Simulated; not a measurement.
Consider O vacancy in Nb2O5 (C2/c), charge state +2. All values below come from PBE, PAW (plane waves to 420 eV).

Settings: 112 host sites, the relaxed PBE lattice, the Γ point alone, smearing 0.01 eV, spin-restricted, no image-charge correction. No zero-point or tunnelling terms. The charge state is imposed; whether it is stable for some Fermi level was not computed. Forms of the defect that were not tried may lie lower. The start lies 0.56 eV above the lowest site run (PBE).

Image 4 of the converged band (a nearby O atom hops onto the vacant site), 0.33 eV above the start, with the true forces in eV/Å:

```xyz
111
Lattice="12.880 0.000 0.079 0.000 9.891 0.000 -2.743 0.000 10.947" Properties=species:S:1:pos:R:3:forces:R:3 pbc="T T T"
Nb     4.286     3.457     1.081   -0.0952   -0.0343   -0.1403
Nb     2.922     3.661     6.825    0.0151   -0.0019    0.0035
Nb     4.316     8.672     1.392   -0.0160   -0.0061    0.0250
Nb     2.991     8.575     6.837    0.0018    0.0115    0.0261
Nb     0.748     3.735     4.194    0.0146   -0.0104    0.0346
Nb    -0.667     3.708     9.452   -0.0211    0.0080   -0.0122
Nb     0.688     8.799     4.180   -0.0036   -0.0430   -0.0710
Nb    -0.539     8.652     9.640   -0.0034    0.0095   -0.0014
Nb     1.484     1.250     1.427   -0.0338   -0.0637    0.0348
Nb     0.081     1.142     6.860    0.0268   -0.0082    0.0009
Nb     1.487     6.240     1.590    0.1072   -0.1990   -0.0621
Nb     0.099     6.162     6.852    0.0012    0.0170   -0.0041
Nb     3.634     1.279     4.134   -0.0142   -0.0214    0.0235
Nb     2.308     1.187     9.479    0.0302   -0.0669   -0.0201
Nb     3.479     6.317     4.154   -0.0236    0.1018    0.1162
Nb     2.264     6.215     9.567    0.0055    0.0168    0.0261
O      1.081     4.604     6.204   -0.0022    0.0109    0.0118
O      2.466     9.611     0.720    0.0121    0.0021    0.0300
O      1.076     9.522     6.154   -0.0129    0.0207    0.0019
O      2.619     2.801     4.798    0.0168    0.0121    0.0080
O      1.234     2.829    10.234    0.0364   -0.0016    0.0104
O      2.633     7.794     4.874   -0.0263    0.1058    0.0839
O      1.261     7.752    10.289    0.0133    0.0039    0.0162
O      3.384     2.076     2.101    0.0355    0.0907    0.0160
O      1.897     2.128     7.538    0.0044   -0.0074    0.0135
O      3.300     7.206     2.185    0.0928   -0.0603    0.0701
O      1.929     7.087     7.505    0.0002    0.0059    0.0045
O      1.756     0.355     3.447    0.0053    0.0032    0.0018
O      0.385     0.323     8.900    0.0171    0.0124    0.0049
O      1.738     5.362     3.613    0.1469   -0.0521    0.0644
O      0.385     5.231     8.952    0.0274    0.0081    0.0102
O     -1.039     4.377     4.121    0.0128    0.0137   -0.0065
O     -2.418     4.414     9.537   -0.0121    0.0145    0.0043
O     -1.064     9.390     4.071    0.0003   -0.0195   -0.0240
O     -2.362     9.270     9.633    0.0009    0.0059    0.0018
O     -0.298     0.607     1.337    0.0061   -0.0044    0.0010
O     -1.718     0.510     6.824    0.0101    0.0054   -0.0004
O     -0.280     5.482     1.423    0.0189    0.0096    0.0109
O     -1.701     5.501     6.838   -0.0049   -0.0034    0.0061
O      0.098     2.189     5.376    0.0098    0.0110   -0.0020
O     -1.177     2.456    10.972    0.0017   -0.0542   -0.0256
O      0.084     7.186     5.365    0.0055   -0.0038    0.0270
O     -1.168     7.054    10.935    0.0302    0.0270   -0.0133
O      4.973     0.297     0.105    0.0105    0.0105    0.0046
O      3.597     0.222     5.615    0.0113    0.0243    0.0257
O      5.055     5.132     0.042    0.0568    0.0386    0.0676
O      3.621     5.142     5.526    0.0192    0.0237    0.0866
O      3.031     4.760     1.569   -0.6232   -0.0311   -0.7199
O      2.924     4.722     8.282   -0.0090   -0.0013    0.0303
O      4.350     9.669     2.889   -0.0066    0.0018   -0.0052
O      2.955     9.615     8.353    0.0146    0.0107    0.0423
O      0.832     2.762     2.672    0.0134   -0.0019   -0.0009
O     -0.698     2.716     7.990    0.0232    0.0021    0.0372
O      0.762     7.715     2.662    0.1260   -0.1032    0.0742
O     -0.573     7.632     8.154   -0.0008    0.0082    0.0113
Nb    10.728     1.202     1.425   -0.0133    0.0104    0.0244
Nb     9.351     1.198     6.900    0.0118    0.0027   -0.0006
Nb    10.775     6.132     1.421    0.0112   -0.0156    0.0226
Nb     9.357     6.120     6.897    0.0093    0.0057   -0.0165
Nb     7.231     1.265     4.183   -0.0017   -0.0203   -0.0034
Nb     5.883     1.245     9.663   -0.0084   -0.0159   -0.0125
Nb     7.198     6.190     4.193   -0.0156    0.0234    0.0153
Nb     5.870     6.215     9.657   -0.0140    0.0213    0.0182
Nb     7.963     3.691     1.456   -0.0775   -0.0130    0.0071
Nb     6.532     3.659     6.924    0.0024    0.0031   -0.0103
Nb     7.929     8.608     1.434    0.0127   -0.0098   -0.0029
Nb     6.591     8.616     6.927    0.0148    0.0141   -0.0029
Nb    10.019     3.727     4.178    0.0008    0.0045   -0.0151
Nb     8.640     3.735     9.628   -0.0160   -0.0106   -0.0099
Nb     9.966     8.657     4.150    0.0025   -0.0033    0.0121
Nb     8.698     8.667     9.638    0.0002   -0.0153    0.0182
O      8.916     2.130     0.776   -0.0002   -0.0013    0.0085
O      7.539     2.126     6.261   -0.0006    0.0055   -0.0040
O      8.909     7.072     0.772    0.0068    0.0003    0.0046
O      7.534     7.071     6.227   -0.0097    0.0031    0.0000
O      9.030     0.319     4.841    0.0033    0.0021   -0.0032
O      7.694     0.319    10.298   -0.0035    0.0075    0.0076
O      9.046     5.266     4.848    0.0057   -0.0058   -0.0046
O      7.678     5.272    10.325    0.0058    0.0068    0.0117
O      9.738     4.594     2.092    0.0139    0.0247   -0.0057
O      8.364     4.595     7.569   -0.0086   -0.0036    0.0005
O      9.737     9.551     2.083   -0.0037    0.0011    0.0020
O      8.364     9.535     7.582   -0.0084   -0.0088   -0.0021
O      8.238     2.797     3.525   -0.0039    0.0088   -0.0073
O      6.860     2.795     8.977    0.0053    0.0097    0.0008
O      8.208     7.758     3.512    0.0066   -0.0006   -0.0010
O      6.860     7.739     8.985    0.0077    0.0061   -0.0056
O      5.419     1.940     4.202    0.0128   -0.0042    0.0055
O      4.050     1.923     9.624   -0.0017    0.0068    0.0106
O      5.358     6.717     4.035    0.0288   -0.0108    0.0205
O      4.056     6.871     9.614    0.0150    0.0030   -0.0057
O      6.071     3.129     1.584   -0.0714    0.0772   -0.0260
O      4.722     3.007     6.896   -0.0045    0.0017    0.0064
O      6.100     7.995     1.399   -0.0043    0.0072    0.0066
O      4.753     7.927     6.894   -0.0220    0.0064   -0.0073
O      6.526     4.680     5.430    0.0011    0.0031   -0.0057
O      5.160     4.674    10.906    0.0094    0.0078   -0.0020
O      6.534     9.623     5.438   -0.0010   -0.0045    0.0007
O      5.167     9.640    10.898   -0.0020   -0.0067    0.0038
O     11.423     2.727     0.170   -0.0003   -0.0046    0.0097
O     10.055     2.706     5.662   -0.0001    0.0069   -0.0129
O     11.436     7.636     0.179    0.0057    0.0003   -0.0017
O     10.044     7.660     5.637    0.0043    0.0085   -0.0075
O     10.745     2.210     2.910    0.0030   -0.0071   -0.0052
O      9.374     2.192     8.398    0.0044    0.0029   -0.0003
O     10.743     7.158     2.900    0.0035   -0.0060   -0.0106
O      9.363     7.159     8.372    0.0009    0.0052    0.0062
O      7.221     0.255     2.696    0.0011    0.0140    0.0110
O      5.845     0.239     8.174   -0.0048   -0.0002   -0.0004
O      7.266     5.203     2.700    0.0109    0.0114    0.0016
O      5.858     5.177     8.180    0.0024   -0.0040   -0.0031
```
